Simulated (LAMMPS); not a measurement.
Symmetric tilt boundaries about [1-10] in Au (fcc) at 0 K, each the lowest of many starting structures.

Method: classical force field (static), pair style meam, file library.meam (library.meam-Au) (LAMMPS).

```
rotation (°)      energy   Σ  excess volume  plane
------------  ----------  --  -------------  -----
70.5          0.354 J/m²   3         0.17 Å  (112)
109           0.027 J/m²   3         0.01 Å  (111)
130           0.507 J/m²  11         0.22 Å  (332)
```

Caution: the potential MEAM library.meam-Au is a first-neighbour MEAM set with a 4 Å cutoff, used here without a parameter file and away from the static properties it was fitted to.

Caution: for some boundaries under three starts reached the lowest energy, so a lower structure may have been missed.
